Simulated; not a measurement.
## Cr_Mo (bcc Mo host)

These are PBE, PAW (plane waves to 420 eV) values and carry that method's errors. Set-up: 54-site cell; 4×4×4 shifted k-points; start: the Mo site; no Hubbard U; finite-size errors of tenths of an eV; the relaxation kept the symmetry of the starting site.

Neighbours after relaxation, in Å: of the Cr atom: Mo 2.71, Mo 2.71, Mo 2.71, Mo 2.71, Mo 2.71, Mo 2.71, Mo 2.71, Mo 2.71 (the shell may go on).

Formation energies E_f are those of the neutral cell. Chemical conditions: host crystal and elements as references (Δμ(Mo) = 0.00 eV, Δμ(Cr) = 0.00 eV; Cr taken from its element, since no compound that bounds it was computed at this level; only phases computed here count, gases as isolated molecules at 0 K). Reference phases: Cr: bcc Cr, antiferromagnetic, Mo: bcc Mo.

```csv
charge,moment (μB),point group,largest move off a lattice site (Å),"E_f, host crystal and elements as references (eV)"
0,0.0,Oh,0.03,0.34
```

Point groups are those of the whole cell at tolerances of 0.03 and 0.1 Å ("near" where only the looser one holds); none is given for unsettled states.

Starting moments that weren't kept: charge 0 began with 4 μB and ended with 0.0.

All states together cost very roughly 40 core-minutes.
